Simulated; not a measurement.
# Point defect Zn on the Ga site + 1 H in wurtzite GaN

Computed with PBE, PAW (plane waves to 420 eV). Details: 96-site cell; 2×2×2 shifted k-points; start: the Ga site; H antibonding at the neighbour; only the neutral charge state was run; flagged in the runs: a host whose relaxation on this sampling wasn't shown to rest.

Neighbours after relaxation, in Å: of the Zn atom: N 1.97, N 1.97, N 1.98, N 2.54; of the H atom: N 1.04, Ga 2.10, Ga 2.11, Ga 2.13, N 2.24, N 2.24.

The name describes the start; the neighbours show where the atoms ended.

| charge | moment (μB) | largest move off a lattice site (Å) |
|---|---|---|
| 0 | not spin-polarised | 0.37 |

Not the lowest form: the same atoms started with H at the bond centre ended lower, by 0.35 eV at charge 0.

Flagged in the runs: a host whose relaxation on this sampling wasn't shown to rest.
